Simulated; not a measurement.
Start of a relaxation of (GaAs)4/(InP)5 zinc blende (111) superlattice on InP:

```yaml
crystal:
  lattice:
    - [4.21436, 0.00000, 0.00000]
    - [-2.10718, 3.64974, 0.00000]
    - [0.00000, 0.00000, 30.14461]
  atoms:
    - { symbol: Ga, position: [0.00000, 0.00000, 0.00000] }
    - { symbol: As, position: [0.00000, 0.00000, 0.08048] }
    - { symbol: Ga, position: [0.33333, 0.66667, 0.10731] }
    - { symbol: As, position: [0.33333, 0.66667, 0.18780] }
    - { symbol: Ga, position: [0.66667, 0.33333, 0.21463] }
    - { symbol: As, position: [0.66667, 0.33333, 0.29511] }
    - { symbol: Ga, position: [0.00000, 0.00000, 0.32194] }
    - { symbol: As, position: [0.00000, 0.00000, 0.40242] }
    - { symbol: In, position: [0.33333, 0.66667, 0.43010] }
    - { symbol: P, position: [0.33333, 0.66667, 0.51572] }
    - { symbol: In, position: [0.66667, 0.33333, 0.54425] }
    - { symbol: P, position: [0.66667, 0.33333, 0.62987] }
    - { symbol: In, position: [0.00000, 0.00000, 0.65840] }
    - { symbol: P, position: [0.00000, 0.00000, 0.74402] }
    - { symbol: In, position: [0.33333, 0.66667, 0.77255] }
    - { symbol: P, position: [0.33333, 0.66667, 0.85817] }
    - { symbol: In, position: [0.66667, 0.33333, 0.88670] }
    - { symbol: P, position: [0.66667, 0.33333, 0.97232] }
```

Level of theory: PBE (plane waves to 420 eV, PAW). Scalar-relativistic, without spin–orbit coupling. Its k-point mesh 9×9×1, Fermi–Dirac width 0.01 eV.

Held fixed: cell quantities a, b, angles; free forces relaxed under 0.02 eV/Å.

Problem. What does it relax into, and how much energy is released?

Solution. The energy falls by 0.157 eV, and the end has space group P3m1, which the start had and the run cannot lower.

```yaml
crystal:
  lattice:
    - [4.21436, 0.00000, 0.00000]
    - [-2.10718, 3.64974, 0.00000]
    - [0.00000, 0.00000, 30.31585]
  atoms:
    - { symbol: Ga, position: [0.00000, 0.00000, 0.99587] }
    - { symbol: As, position: [0.00000, 0.00000, 0.07815] }
    - { symbol: Ga, position: [0.33333, 0.66667, 0.10365] }
    - { symbol: As, position: [0.33333, 0.66667, 0.18592] }
    - { symbol: Ga, position: [0.66667, 0.33333, 0.21153] }
    - { symbol: As, position: [0.66667, 0.33333, 0.29381] }
    - { symbol: Ga, position: [0.00000, 0.00000, 0.31936] }
    - { symbol: As, position: [0.00000, 0.00000, 0.40126] }
    - { symbol: In, position: [0.33333, 0.66667, 0.43379] }
    - { symbol: P, position: [0.33333, 0.66667, 0.51861] }
    - { symbol: In, position: [0.66667, 0.33333, 0.54719] }
    - { symbol: P, position: [0.66667, 0.33333, 0.63214] }
    - { symbol: In, position: [0.00000, 0.00000, 0.66066] }
    - { symbol: P, position: [0.00000, 0.00000, 0.74562] }
    - { symbol: In, position: [0.33333, 0.66667, 0.77418] }
    - { symbol: P, position: [0.33333, 0.66667, 0.85915] }
    - { symbol: In, position: [0.66667, 0.33333, 0.88776] }
    - { symbol: P, position: [0.66667, 0.33333, 0.97314] }
```
